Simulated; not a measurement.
A periodic model of zinc-blende AlN, O on a N site: The frame is taken from a snapshot of dynamics held at 800 K (mean kinetic temperature of the stretch 850 K), run with the CHGNet potential and a short-range wall. The name is that of the starting crystal, which the dynamics can distort; the cell is held at a set size, which can lie a per cent or two off the relaxed lattice, and any defect was built in by hand and is neutral. The stretch lasted under a few ps.

```
CELL_PARAMETERS angstrom
      8.91225     0.00000     0.00000
      0.00000     8.91225     0.00000
      0.00000     0.00000     8.91225
ATOMIC_POSITIONS crystal
  Al 0.00162 0.99494 0.99901
  N  0.11682 0.12831 0.38601
  Al 0.00346 0.25397 0.25440
  N  0.11467 0.38331 0.12256
  Al 0.24310 0.01029 0.25806
  N  0.37780 0.11535 0.13201
  Al 0.24516 0.23865 0.01448
  N  0.36179 0.37300 0.36307
  Al 0.00072 0.00359 0.50704
  N  0.12191 0.12699 0.87600
  Al 0.99417 0.26093 0.73730
  N  0.14291 0.37051 0.62111
  Al 0.24940 0.99274 0.75590
  N  0.38500 0.11951 0.63098
  Al 0.26507 0.24864 0.50651
  N  0.38082 0.37289 0.87380
  Al 0.00162 0.51430 0.97808
  N  0.10956 0.60427 0.39452
  Al 0.01413 0.74646 0.25622
  N  0.13658 0.86549 0.12105
  Al 0.24261 0.49511 0.24441
  N  0.36459 0.62026 0.12866
  Al 0.26579 0.73901 0.98506
  N  0.37821 0.87272 0.37864
  Al 0.99239 0.47747 0.51580
  N  0.12702 0.61658 0.85886
  Al 0.99684 0.74614 0.74828
  N  0.11340 0.86045 0.61963
  Al 0.25957 0.50937 0.74591
  N  0.38520 0.61626 0.62850
  Al 0.25003 0.72927 0.49782
  N  0.38671 0.86969 0.87828
  Al 0.51478 0.00624 0.00044
  O  0.61831 0.14624 0.37927
  Al 0.49563 0.26306 0.23554
  N  0.62200 0.36884 0.12554
  Al 0.77286 0.98491 0.24031
  N  0.89801 0.12906 0.12470
  Al 0.75699 0.24948 0.00762
  N  0.85985 0.37064 0.37522
  Al 0.49545 0.00082 0.49502
  N  0.62237 0.10875 0.87031
  Al 0.49278 0.23626 0.75650
  N  0.61785 0.37889 0.63173
  Al 0.75635 0.01860 0.74909
  N  0.86863 0.13950 0.62497
  Al 0.73179 0.26106 0.49934
  N  0.87070 0.37703 0.87096
  Al 0.50035 0.50723 0.99955
  N  0.61946 0.63390 0.35884
  Al 0.48062 0.76215 0.24555
  N  0.61560 0.88279 0.12847
  Al 0.74384 0.52083 0.23913
  N  0.87800 0.62574 0.11245
  Al 0.75046 0.74950 0.00947
  N  0.87845 0.87802 0.38482
  Al 0.50669 0.50719 0.48909
  N  0.63294 0.63041 0.88694
  Al 0.51432 0.76067 0.74607
  N  0.62027 0.89629 0.63425
  Al 0.74299 0.49676 0.75329
  N  0.86069 0.60425 0.63147
  Al 0.74007 0.74752 0.51595
  N  0.87205 0.86109 0.87010
```

Level of theory: PBE, scalar-relativistic without spin-orbit coupling (plane waves to 420 eV, PAW). Sampling: a 2×2×2 Γ-centred mesh; Fermi-Dirac width 0.02 eV; collinear spin, started from a total moment of 1 μB (the moments died out).

Q: What static pressure (without the ions' kinetic part) does the frame have on this sampling and cutoff?

A: -4.14 GPa

Q: Which atoms bear the largest forces, and how large is the r.m.s. force component?

A: N42 (3.53 eV/Å along [0.35, 0.90, 0.26]), Al17 (3.27 eV/Å along [-0.26, -0.72, 0.64]), Al33 (3.03 eV/Å along [-0.88, -0.45, 0.16]), Al29 (3.02 eV/Å along [0.03, -0.99, 0.11]), N18 (2.88 eV/Å along [0.50, 0.49, -0.72]), N38 (2.85 eV/Å along [-0.91, -0.41, 0.04]), N62 (2.77 eV/Å along [0.45, 0.83, -0.33]), Al53 (2.75 eV/Å along [0.42, -0.89, 0.18]). The r.m.s. component is 1.12 eV/Å.
